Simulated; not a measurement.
One structure in several materials: (11-20) film, 6 layers, bare, biaxial strain +3.0 %. Model cells with vacuum, each cut from its own PBE crystal and relaxed in the symmetry of the start; in-plane lattice held, smallest surface cell. Spin was allowed only where a name says so.

Candidates: AlN (wurtzite); BN (wurtzite, the less common polytype); SiC (wurtzite, 2H); GaN (wurtzite). Spin-orbit coupling is left out.

Q: Put the candidates in order of gap, lowest first, for PBE.

A: GaN (wurtzite) (1.4 eV), SiC (wurtzite, 2H) (1.5 eV), AlN (wurtzite) (2.7 eV), BN (wurtzite, the less common polytype) (3.8 eV)
